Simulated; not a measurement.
Base system: WC (space group P-6m2, No. 187; relaxed with 0.1 eV smearing).

```xyz
2
Lattice="2.9225 0.0000 0.0000 -1.4612 2.5309 0.0000 0.0000 0.0000 2.8462" Properties=species:S:1:pos:R:3 pbc="T T T"
W      0.0000     0.0000     0.0000
C      0.0000     1.6873     1.4231
```

Cartesian axes are those of the cell as printed.

Method: PBE (PAW, spin-orbit coupling left out).

Strains are applied to the cell and any free atomic positions relax.

One change was made to it. Results:

| quantity | base | after |
|---|---|---|
| pressure (mean of the normal stresses, compression positive) | 0.0 GPa | 9.2 GPa |
| energy relative to the base (free energy F) | 0 meV/atom | +13 meV/atom |
| shortest interatomic distance | 220.7 pm | 218.9 pm |

**Question.** Which of these changes matches the shifts?
(A) uniaxial strain ε_zz = −1.00 %
(B) uniaxial strain ε_zz = −0.50 %
(C) uniaxial strain ε_zz = −2.00 %

**Answer.** C, uniaxial strain ε_zz = −2.00 %. For comparison, the energy relative to the base in the other runs: uniaxial strain ε_zz = −0.50 % gives +0.8 meV/atom; uniaxial strain ε_zz = −1.00 % gives +3.2 meV/atom.

No phonon test of stability was made. All final runs are without spin polarisation.
